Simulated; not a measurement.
(Al,Ga)N: AlGaN$_{2}$

A 64-atom cell of (Al,Ga)N started in the zinc blende structure, site fractions Al 0.500, Ga 0.500, short-range order -0.23 in the first shell of the mixed sites (0 is random, a negative value favours unlike neighbours), space group P1 at the end.

The mixing enthalpy is taken against the end members in the zinc blende type (which need not be the stable form of AlN and GaN), relaxed in the same cell and mesh.

These are PBE (plane waves to 420 eV, PAW) values and carry that method's errors. Spin–orbit coupling is left out; PBE gaps are too small against experiment. Its k-point mesh 2×2×2 shifted by 0.5, 0.5, 0.5, Fermi–Dirac width 0.01 eV.

```
Property                                                                                                Value
----------------------------------------------------------  -------------------------------------------------
volume per atom                                                                                      11.20 Å³
Ga–N bonds                                                       1.970 Å on average, from 1.957 to 1.988 (64)
Al–N bonds                                                       1.906 Å on average, from 1.892 to 1.918 (64)
mixing enthalpy per site of the mixed sublattice                                                        2 meV
departure of the mean lattice parameter from Vegard's line  under 0.15 %, inside the noise of the relaxations
PBE gap over the mesh and listed points off it                                                        2.68 eV
```

```xyz
64
Lattice="8.9487 0.0000 0.0001 0.0000 8.9508 0.0001 0.0001 0.0001 8.9494" Properties=species:S:1:pos:R:3 pbc="T T T"
Ga     4.4733     0.0075    -0.0087
Al     6.7132     2.2356    -0.0026
Ga     6.7140     0.0065     2.2286
Al    -0.0001     0.0000    -0.0149
Al     2.2376     2.2383    -0.0002
Al     4.4724     4.4682     0.0053
Ga     6.7194     6.7133    -0.0085
Ga     2.2344     0.0006     2.2358
Al     4.4720     2.2442     2.2291
Ga     6.7131     4.4681     2.2289
Ga     4.4662     0.0007     4.4841
Al     6.7123     2.2394     4.4783
Al     6.7185     0.0014     6.7209
Al     0.0016     4.4753    -0.0018
Ga     2.2272     6.7137    -0.0091
Ga     0.0028     2.2444     2.2284
Ga     2.2363     4.4759     2.2360
Al     4.4686     6.7049     2.2363
Ga     0.0088    -0.0075     4.4894
Al     2.2347     2.2360     4.4739
Ga     4.4680     4.4754     4.4686
Ga     6.7212     6.7132     4.4832
Al     2.2296    -0.0081     6.7135
Ga     4.4734     2.2315     6.7210
Ga     6.7208     4.4743     6.7206
Al     0.0060     6.7079     2.2364
Al     0.0074     4.4826     4.4768
Al     2.2297     6.7135     4.4840
Ga     0.0019     2.2303     6.7206
Ga     2.2283     4.4836     6.7138
Al     4.4639     6.7204     6.7145
Al     0.0089     6.7196     6.7124
N      5.5915     1.1781     1.1142
N      7.8315     3.3578     1.0511
N      7.8111     1.1432     3.3878
N      1.1174     1.1159     1.0577
N      3.3789     3.3280     1.0894
N      5.5363     5.5952     1.1183
N      7.8937     7.8341     1.1201
N      3.3531     1.1803     3.3521
N      5.5928     3.2997     3.3563
N      7.8850     5.5905     3.3522
N      5.6563     1.1170     5.6008
N      7.8344     3.3584     5.5373
N      7.7939     1.0887     7.8634
N      1.0608     5.5892     1.1145
N      3.3847     7.8042     1.1419
N      1.1207     3.3567     3.4140
N      3.3501     5.6544     3.3578
N      5.5667     7.8023     3.3249
N      1.1832     1.1175     5.5949
N      3.3249     3.3292     5.5692
N      5.5621     5.6181     5.6258
N      7.8310     7.8344     5.6601
N      3.2887     1.1135     7.8274
N      5.5956     3.3563     7.8892
N      7.9011     5.5934     7.8268
N      1.1185     7.7758     3.3562
N      1.0861     5.6270     5.5686
N      3.3167     7.8024     5.6285
N      1.1196     3.3610     7.8916
N      3.4129     5.5912     7.8328
N      5.5914     7.8365     7.7701
N      1.0887     7.8628     7.7971
```
